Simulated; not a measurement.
Consider a periodic stack without vacuum, hcp Hf (0 0 1) on 4H silicon carbide (0 0 1) (film strained to the substrate, faces as cut): substrate slab Si8C8, film Hf4, surface cells [[0, 1], [-1, 0]] and [[0, -1], [1, 0]], film strained by -3.5 and -3.5 %, faces Si/C and Hf/Hf as cut (like faces can put a slab off its formula). The cut runs through the Si–C double layers, so each outermost Si or C atom keeps only one Si–C bond, where the usual faces of silicon carbide keep three. Its start:

```yaml
crystal:
  lattice:
    - [3.09409, 0.00000, 0.01907]
    - [1.54704, 2.67956, 0.03467]
    - [0.97172, -0.14717, 30.82516]
  atoms:
    - { symbol: Si, position: [0.96943, 0.10674, 0.03255] }
    - { symbol: Si, position: [0.92675, 0.04923, 0.19442] }
    - { symbol: Si, position: [0.28184, 0.40026, 0.11233] }
    - { symbol: Si, position: [0.57238, 0.71431, 0.27646] }
    - { symbol: C, position: [0.95415, 0.06947, 0.09249] }
    - { symbol: C, position: [0.91255, 0.04794, 0.25579] }
    - { symbol: C, position: [0.26707, 0.38474, 0.17353] }
    - { symbol: C, position: [0.55346, 0.72446, 0.33780] }
    - { symbol: Si, position: [0.88010, 0.05801, 0.35825] }
    - { symbol: Si, position: [0.81647, 0.06695, 0.52219] }
    - { symbol: Si, position: [0.18457, 0.40002, 0.44011] }
    - { symbol: Si, position: [0.44430, 0.72800, 0.60540] }
    - { symbol: C, position: [0.85849, 0.06689, 0.41947] }
    - { symbol: C, position: [0.78586, 0.06298, 0.58282] }
    - { symbol: C, position: [0.15693, 0.40158, 0.50119] }
    - { symbol: C, position: [0.41781, 0.72168, 0.66438] }
    - { symbol: Hf, position: [0.07001, 0.38497, 0.70081] }
    - { symbol: Hf, position: [0.35697, 0.67524, 0.79165] }
    - { symbol: Hf, position: [0.96260, 0.28929, 0.87795] }
    - { symbol: Hf, position: [0.32669, 0.46469, 0.96512] }
```

The start was prepared with a machine-learned potential, and the result is one local minimum, with the in-plane cell held and forces under 0.04 eV/Å; the film can end far from its bulk form.

These are PBE (plane waves to 420 eV, PAW) values and carry that method's errors. Spin–orbit coupling is left out; the runs are not spin-polarised; PBE gaps are too small against experiment. Its k-point mesh 12×12×1, Fermi–Dirac width 0.05 eV.

### Question
Predict the relaxed interface.

### Answer
- interface area = 8.3 Å²
- period = 30.82 Å
- gaps between the outermost planes at the two interfaces = 1.06 and 2.10 Å
- Hf–Si contacts across the interfaces within 1.22 times the sum of covalent radii = 6, mean 3.09 Å
- C–Hf contacts across the interfaces within 1.22 times the sum of covalent radii = 3, mean 2.08 Å
- estimate of the barrier = withheld, since the two interfaces are unlike
- slope of the mean potential energy in the substrate = +4.5 MV/cm × e
